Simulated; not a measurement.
Consider the energy of the reaction between neutral defects in AlN (wurtzite, P6₃mc). Reaction: cell B + 1/2 N2 (gas) → cell A. A negative value means that the right-hand side lies lower.

Cell A: a supercell of 72 sites of AlN (wurtzite, P6₃mc) with C off the lattice sites (1 N at 1.33 Å); spin state with PBE: run without spin, k-point mesh 3×3×2.
```xyz
73
Lattice="9.3906 0.0000 0.0000 -4.6953 8.1325 0.0000 0.0000 0.0000 10.0361" Properties=species:S:1:pos:R:3 pbc="T T T"
Al     1.5735     0.9050     2.4692
Al     0.0073     1.8136     5.0025
N      1.5456     0.8751     4.3807
N     -0.0058     1.8056     1.9195
Al     1.5299     0.8713     7.5683
Al    -0.0125     1.8020    10.0479
N      1.5370     0.8920     9.4552
N      0.0020     1.8106     6.9208
Al     0.0041     3.6237     2.4695
Al    -1.5487     4.5229     5.0068
N     -0.0351     3.6149     4.3810
N     -1.5618     4.5312     1.8975
Al    -0.0469     3.6036     7.5684
Al    -1.5712     4.5263    10.0318
N     -0.0253     3.5990     9.4553
N     -1.5713     4.5216     6.9167
Al    -1.5623     6.3285     2.4997
Al    -3.1206     7.2428     5.0064
N     -1.5529     6.3345     4.4216
N     -3.1188     7.2274     1.8976
Al    -1.5600     6.3306     7.5145
Al    -3.1279     7.2222    10.0318
N     -1.5577     6.3315     9.4285
N     -3.1324     7.2249     6.9163
Al     4.6807     0.9200     2.4853
Al     3.0653     1.5758     5.1631
N      4.6730     0.9250     4.4174
N      3.1284     1.7853     1.8262
Al     4.7269     0.8765     7.5631
Al     3.1306     1.8079     9.9420
N      4.7214     0.8917     9.4549
N      3.1311     1.6733     7.0489
Al     3.1390     3.6198     2.2632
Al     1.3321     4.5806     5.1626
N      2.7870     3.4174     5.2793
N      1.5448     4.5292     1.8276
Al     3.1096     3.6051     7.3025
Al     1.5646     4.5207     9.9429
N      3.1313     3.6172     9.3488
N      1.4479     4.5895     7.0479
Al     1.5710     6.3065     2.4857
Al     0.0157     7.2401     5.0051
N      1.5705     6.2988     4.4177
N      0.0048     7.2330     1.9308
Al     1.5552     6.3694     7.5633
Al     0.0009     7.2313    10.0561
N      1.5661     6.3565     9.4551
N      0.0060     7.2348     6.9132
Al     7.8225     0.9035     2.5154
Al     6.2621     1.8191     5.0102
N      7.8171     0.9003     4.4251
N      6.2610     1.8110     1.9160
Al     7.8259     0.9059     7.5156
Al     6.2682     1.8096    10.0381
N      7.8245     0.9049     9.4329
N      6.2583     1.8078     6.9215
Al     6.2614     3.6282     2.4716
Al     4.9333     4.6561     5.0357
N      6.3443     3.6099     4.3893
N      4.7326     4.5414     1.8004
Al     6.2696     3.6119     7.5246
Al     4.6983     4.5216     9.9413
N      6.2764     3.6060     9.4201
N      4.7537     4.5536     6.9238
Al     4.7059     6.3216     2.4716
Al     3.1392     7.2268     5.0106
N      4.7303     6.4010     4.3894
N      3.1323     7.2301     1.9159
Al     4.6958     6.3372     7.5246
Al     3.1345     7.2373    10.0380
N      4.6943     6.3461     9.4201
N      3.1279     7.2297     6.9218
C      3.4503     3.7987     4.1865
```

Cell B: a supercell of 72 sites of AlN (wurtzite, P6₃mc) with C on a N site (4 Al at 1.94–2.01 Å); an odd number of electrons; spin state with PBE: net moment 1.0 μB a cell, k-point mesh 3×3×2.
```
CELL_PARAMETERS angstrom
      9.39063     0.00000     0.00000
     -4.69532     8.13253     0.00000
      0.00000     0.00000    10.03608
ATOMIC_POSITIONS crystal
  Al 0.22030 0.10965 0.24948
  Al 0.11287 0.22343 0.49919
  N  0.22130 0.10949 0.44002
  N  0.11045 0.22222 0.19043
  Al 0.22200 0.11144 0.74923
  Al 0.11062 0.22230 0.99959
  N  0.22095 0.11063 0.93983
  N  0.11155 0.22277 0.69007
  Al 0.22028 0.44465 0.24945
  Al 0.11159 0.55639 0.50030
  N  0.22128 0.44579 0.44001
  N  0.10901 0.55548 0.19062
  Al 0.22201 0.44455 0.74923
  Al 0.11044 0.55572 0.00027
  N  0.22095 0.44431 0.93981
  N  0.11163 0.55618 0.69102
  Al 0.22122 0.77760 0.24984
  Al 0.11160 0.88919 0.50030
  N  0.22242 0.77820 0.44075
  N  0.10902 0.88754 0.19062
  Al 0.22242 0.77820 0.75016
  Al 0.11044 0.88871 0.00030
  N  0.22151 0.77775 0.94061
  N  0.11164 0.88944 0.69102
  Al 0.55465 0.11033 0.24909
  Al 0.44427 0.21550 0.49774
  N  0.55660 0.10798 0.43942
  N  0.44144 0.21899 0.18778
  Al 0.55651 0.11130 0.74958
  Al 0.44321 0.22133 0.99754
  N  0.55550 0.11107 0.93999
  N  0.44445 0.22156 0.69020
  Al 0.54735 0.44069 0.24489
  Al 0.44426 0.56276 0.49767
  C  0.55832 0.44614 0.44469
  N  0.44143 0.55647 0.18778
  Al 0.55650 0.44524 0.74673
  Al 0.44322 0.55588 0.99755
  N  0.55409 0.44405 0.93914
  N  0.44445 0.55686 0.69015
  Al 0.55466 0.77835 0.24907
  Al 0.44437 0.88918 0.49979
  N  0.55660 0.78261 0.43940
  N  0.44304 0.88852 0.18955
  Al 0.55650 0.77919 0.74958
  Al 0.44364 0.88882 0.99934
  N  0.55549 0.77841 0.93999
  N  0.44449 0.88924 0.69058
  Al 0.88835 0.11117 0.25033
  Al 0.77846 0.22285 0.49955
  N  0.89020 0.11210 0.44083
  N  0.77696 0.22207 0.19097
  Al 0.88930 0.11165 0.74947
  Al 0.77738 0.22206 0.00036
  N  0.88849 0.11124 0.94048
  N  0.77838 0.22296 0.69062
  Al 0.88691 0.44412 0.25105
  Al 0.78423 0.55911 0.50573
  N  0.89124 0.44534 0.44140
  N  0.77380 0.55391 0.19171
  Al 0.89013 0.44460 0.75158
  Al 0.77587 0.55494 0.99891
  N  0.88825 0.44419 0.94206
  N  0.78173 0.55785 0.69562
  Al 0.88692 0.77679 0.25107
  Al 0.77844 0.88959 0.49955
  N  0.89125 0.77990 0.44141
  N  0.77697 0.88889 0.19097
  Al 0.89015 0.77953 0.75157
  Al 0.77738 0.88931 0.00034
  N  0.88826 0.77806 0.94205
  N  0.77837 0.88941 0.69063
```

Reference: an isolated N2 molecule (singlet) in a box of 11 × 11 × 13 Å.

All numbers come from an electronic-structure code, plane waves with PAW, the program's default PAW set, cutoff 420 eV, 500 eV for r2SCAN. The structures are at rest with PBE, within the held lattices; other levels are single points on them. HSE06 runs on coarser k-point meshes, mended by the PBE difference between the two meshes. Neutral cells; Fermi-Dirac smearing of at most 0.05 eV in the solids, energies taken to zero width. The lattices are those relaxed with PBE, so at other levels the solids can be strained, which adds to the spread. Larger cells are relaxed from a start prepared with the learned potential CHGNet, on a coarser mesh till forces fall under 0.03 eV/Å, which some starts already meet. A dispersion term (D3(BJ), or D4 for r2SCAN) was computed beside these levels and is taken off wherever the name lacks it. Nuclei at rest; no vibrational terms. No structure search was made; lower ones may exist. Cell B's spin state is the one reached from its starting moments, not a proven ground state. Cell A was run only without spin: its C–N pair, counted formally as (CN)³⁻ on a N site, has as many valence electrons as O2, so a triplet, which wasn't tried, may lie lower and would lower the reaction energy. Values are for these cell sizes. Cell A has symmetry Cm within 0.02 Å and got no random move, so less symmetric positions, which may lie lower, weren't tried.

Question: What is the computed value (HSE06)?

Answer: 1.61 eV, for cell B + 1/2 N2 (gas) → cell A.

Question: How does the value move with the functional?

Answer: 
| Level | value (eV) | less HSE06 |
|---|---|---|
| r2SCAN | 1.65 | 0.04 |

The levels shown span only 0.04 eV, too little to tell them apart.
